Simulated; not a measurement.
Start from SnTe in the rock salt structure (space group Fm-3m, No. 225; a = 6.370 Å).

Level of theory: r2SCAN (PAW, spin-orbit coupling left out).

One change was made to it. Results:

The shortest interatomic distance decreases by 0.219 Å, from 3.185 Å to 2.966 Å; the band gap changes from 0.13 eV to zero.

Question: Which change produced these results?
(A) pressure −1 GPa
(B) pressure 15 GPa
(C) pressure 2.1 GPa

Answer: B, pressure 15 GPa. For comparison, the shortest interatomic distance in the other runs: pressure −1 GPa gives 3.211 Å; pressure 2.1 GPa gives 3.139 Å.

Spin-orbit coupling, missing from the scalar runs, can matter with Te. Load acts through the strain it causes; cell and atoms are relaxed under it. No phonon test of stability was made. Competing high-pressure phases were not computed. All final runs are without spin polarisation. A zero or small gap of SnTe can be the functional's error rather than a property of the material.
